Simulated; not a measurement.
Results of r²SCAN+rVV10 (PAW) for AlCl3 (C2/m, No. 12).

Run with plane-wave cutoff 560 eV, 8×8×6 k mesh (along the axes of the cell as run), Fermi–Dirac smearing 0.01 eV, scalar-relativistic PAW data made under PBE.

The cell is scaled about its equilibrium volume:

Shape and atoms are relaxed at each volume.

```
V (Å³/atom)  P (GPa)  direct gap at Γ (eV)  smallest gap on the k mesh (eV)
-----------  -------  --------------------  -------------------------------
21.170          0.99                 6.306                            5.669
21.611          0.44                 6.319                            5.721
22.052          0.00                 6.339                            5.772
22.493         -0.35                 6.349                            5.821
22.934         -0.62                 6.333                            5.868
```

The fundamental gap (5.77 eV at the equilibrium volume, with added k points) lies elsewhere than Γ–Γ.

Note: the bulk modulus comes from volumes at which shape and atoms were relaxed.
